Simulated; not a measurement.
Consider InAgTe2 in the chalcopyrite structure (space group I-42d, No. 122).

```xyz
8
Lattice="-3.2844 3.2844 6.5016 3.2844 -3.2844 6.5016 3.2844 3.2844 -6.5016" Properties=species:S:1:pos:R:3 pbc="T T T"
Ag     0.0000     3.2844     3.2508
Ag     0.0000     0.0000     0.0000
In     3.2844     0.0000     3.2508
In     0.0000     0.0000     6.5016
Te     1.6422     1.6055    -1.6254
Te     1.6422     1.6789     4.8762
Te     1.6789    -1.6422     8.1269
Te     1.6055     4.9266     1.6254
```

Cartesian axes are those of the cell as printed.

All numbers come from an electronic-structure code, PBE, PAW, cutoff 420 eV, no SOC.

It is then changed as follows: the cell is compressed by 5.02 % along x with no lateral relaxation, atoms relaxed at fixed cell.

Problem. Predict the stress tensor and what it implies for the stiffness.

Solution. Stress of the strained cell less that of the base (GPa, compression positive):
```
   2.58    0.00    0.00
   0.00    1.87    0.00
   0.00    0.00    1.88
```

Then −Δσ_ii/ε with ε = -0.0502 gives secant stiffness values (nonlinear terms included at this strain): C11 ≈ 51 GPa, C12 ≈ 37 GPa and C13 ≈ 37 GPa.

As a check, the harmonic strain energy −½ V₀ Δσ:ε is 14 meV/atom; the computed energy rise is 14 meV/atom.

Stability against distortions was not tested.
